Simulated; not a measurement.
Start of a relaxation of (SiC)4/(AlN)4 wurtzite (11-20) superlattice on AlN (SiC held in this type, which need not be the stable form):

```xyz
32
Lattice="5.4218 0.0000 0.0000 0.0000 5.0182 0.0000 0.0000 0.0000 12.4342" Properties=species:S:1:pos:R:3 pbc="T T T"
Si     0.0000     0.0000     0.0000
C      0.0000     1.8868     0.0000
Si     3.6145     2.5091     0.0000
C      3.6145     4.3959     0.0000
Si     2.7109     0.0000     1.5434
C      2.7109     1.8868     1.5434
Si     0.9036     2.5091     1.5434
C      0.9036     4.3959     1.5434
Si     0.0000     0.0000     3.0869
C      0.0000     1.8868     3.0869
Si     3.6145     2.5091     3.0869
C      3.6145     4.3959     3.0869
Si     2.7109     0.0000     4.6303
C      2.7109     1.8868     4.6303
Si     0.9036     2.5091     4.6303
C      0.9036     4.3959     4.6303
Al     0.0000     0.0000     6.1846
N      0.0000     1.8868     6.1846
Al     3.6145     2.5091     6.1846
N      3.6145     4.3959     6.1846
Al     2.7109     0.0000     7.7497
N      2.7109     1.8868     7.7497
Al     0.9036     2.5091     7.7497
N      0.9036     4.3959     7.7497
Al     0.0000     0.0000     9.3148
N      0.0000     1.8868     9.3148
Al     3.6145     2.5091     9.3148
N      3.6145     4.3959     9.3148
Al     2.7109     0.0000    10.8800
N      2.7109     1.8868    10.8800
Al     0.9036     2.5091    10.8800
N      0.9036     4.3959    10.8800
```

These are PBE (plane waves to 420 eV, PAW) values and carry that method's errors. Spin–orbit coupling is left out. Its k-point mesh 5×5×2, Fermi–Dirac width 0.01 eV.

Held fixed: cell quantities a, b, angles; free forces relaxed under 0.02 eV/Å.

**Question.** What does it relax into, and how much energy is released?

**Answer.** The energy falls by 0.509 eV, and the end has space group Pca2_1, which the start had and the run cannot lower.

```xyz
32
Lattice="5.4218 0.0000 0.0000 0.0000 5.0182 0.0000 0.0000 0.0000 12.4256" Properties=species:S:1:pos:R:3 pbc="T T T"
Si    -0.0026    -0.0332     0.0113
C     -0.0487     1.8319     0.0331
Si     3.6171     2.4759     0.0113
C      3.6632     4.3409     0.0331
Si     2.7336    -0.0557     1.5472
C      2.6808     1.8410     1.5204
Si     0.8809     2.4534     1.5472
C      0.9337     4.3501     1.5204
Si     0.0227    -0.0557     3.0799
C     -0.0300     1.8410     3.1067
Si     3.5918     2.4534     3.0799
C      3.6445     4.3501     3.1067
Si     2.7082    -0.0332     4.6158
C      2.6622     1.8319     4.5940
Si     0.9063     2.4759     4.6158
C      0.9523     4.3409     4.5940
Al    -0.0026     0.0154     6.1680
N      0.0408     1.9507     6.1476
Al     3.6171     2.5245     6.1680
N      3.5737     4.4598     6.1476
Al     2.6846     0.0436     7.7359
N      2.7348     1.9536     7.7641
Al     0.9299     2.5527     7.7359
N      0.8797     4.4626     7.7641
Al    -0.0263     0.0436     9.3168
N      0.0239     1.9536     9.2886
Al     3.6408     2.5527     9.3168
N      3.5906     4.4626     9.2886
Al     2.7083     0.0154    10.8847
N      2.7517     1.9507    10.9051
Al     0.9062     2.5245    10.8847
N      0.8629     4.4598    10.9051
```
